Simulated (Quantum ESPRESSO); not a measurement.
Quantum ESPRESSO 7.5, DFT, PBE, plane waves, SSSP 1.1.2 efficiency PBE: unreconstructed Ge(100) slab of 5 layers, 1x1 (Ge5), unrelaxed, 5 atoms. Basis and mesh were picked for this test and aren't claimed converged.

| Quantity | Result |
|---|---|
| cell | 4.00, 4.00, 19.66 Å; 90, 90, 90° |
| task | scf |
| k mesh | 4×4×1 |
| ecutwfc | 45 Ry |
| ecutrho | 360 Ry |
| occupations | smearing |
| smearing | mv |
| degauss | 0.02 Ry |
| conv_thr | 5e-09 Ry |
| tprnfor | true |
| tstress | false |
| k-point pools (-nk) | 2 |
| diagonalization | david (default) |
| k-points computed | 6 |
| bands | 42 |
| electrons | 70 |
| G-vectors of the density | 244953 |
| FFT grid | 48×48×225 |
| symmetry operations | 8 |

Settings of this run: mixing_mode = TF, mixing_beta = 0.1, mixing_ndim = 8; 32 ranks.

```tsv
SCF iteration	band solver's avg # of iterations (first pass)	estimated scf accuracy (Ry)
1	2.5	0.17173650
2	1.8	0.15084927
3	3.5	0.01620831
4	2.7	0.01962826
5	2.7	0.01057976
6	1.0	0.00796042
7	5.5	0.00554727
8	3.7	0.00380244
9	3.8	0.00231320
10	1.0	0.00238731
11	3.5	0.00129687
12	4.5	0.00095577
13	3.8	0.00138173
14	4.2	0.00086092
15	1.5	0.00074238
16	6.0	0.00034472
17	2.0	0.00033782
18	2.2	0.00029079
19	3.7	0.00016204
20	2.0	0.00013009
21	1.3	0.00010605
22	3.7	0.00003642
23	2.0	0.00001811
24	2.8	0.00001270
25	5.0	0.00001605
26	2.0	0.00000325
27	3.2	0.00000270
28	4.8	0.00000142
29	2.0	0.00000019
30	2.7	0.00000015
31	3.5	0.00000002
32	2.0	1.0E-08
33	2.2	7.3E-09
34	3.2	4.9E-09
```

It converged after 34 SCF iterations.

### Question
The cycle is slow. Which setting should be changed?

### Answer
This is not unique; one that fits is mixing_mode = plain (15 SCF iterations) or mixing_beta = 1 (17 SCF iterations) or mixing_mode = local-TF (17 SCF iterations) or mixing_beta = 0.7 (18 SCF iterations), all else kept; the first takes 3.2 s against 5.5 s on an otherwise empty node (AMD EPYC (Zen 5)). The other changes of this size gave: mixing_beta = 0.4 (22); mixing_beta = 0.2 (32). With more settings changed, the fewest of all runs of this system: mixing_mode = plain (default), mixing_beta = 0.7 (default) (9). The first change moves the result by: energy under 0.001 meV/atom, forces (largest component) 1.1 meV/Å.
